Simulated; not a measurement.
Starting structure for Cu on the 1x1 (110) surface of bcc Ta, one in a 1x1 cell, started at the site 'bridge Ta-Ta (span 3.3 Å)'.

```yaml
crystal:
  lattice:
    - [2.87436, 0.00000, 0.00000]
    - [-0.95812, 2.70998, 0.00000]
    - [0.00000, 0.00000, 26.50000]
  atoms:
    - { symbol: Ta, position: [0.50000, 0.50000, 0.37115] }
    - { symbol: Ta, position: [0.00000, 0.00000, 0.45545] }
    - { symbol: Ta, position: [0.50000, 0.50000, 0.54455] }
    - { symbol: Ta, position: [0.00000, 0.00000, 0.62885] }
    - { symbol: Cu, position: [0.50000, 0.50000, 0.72771] }
```

Computed with PBE (plane waves to 420 eV, PAW).

Set-up: 5 atoms, 6.8 Å thick at the start under the adsorbate (thin: gaps and levels are the slab's own); mesh 10x10x1; 0.1 eV smearing; dipole correction on; 2 atoms held, the rest relaxed; held to the start's symmetry, so lower structures may exist; no spin, no spin-orbit, no U, no dispersion correction. Held atoms (counted from 1): 1, 2.

### Question
Which atoms move most when this structure relaxes, how far, and what energy is gained?

### Answer
the energy falls by 0.53 eV. At the end it is bonded to 4 Ta. In PBE it is, or lies within 0.03 eV of, the lowest of the starts that converged. Moves over a fifth of the largest (Å, atoms counted from 1):

| atom | Δx | Δy | Δz |
|---|---|---|---|
| Cu5 | 0.00 | 0.00 | -0.54 |

Path of the relaxation:

```tsv
step	E − E_final (eV)	largest force component (eV/Å)
1	0.530	1.374
2	0.147	0.917
3	0.030	0.356
4	0.004	0.148
5	0.000	0.006
6	0.000	0.006
```
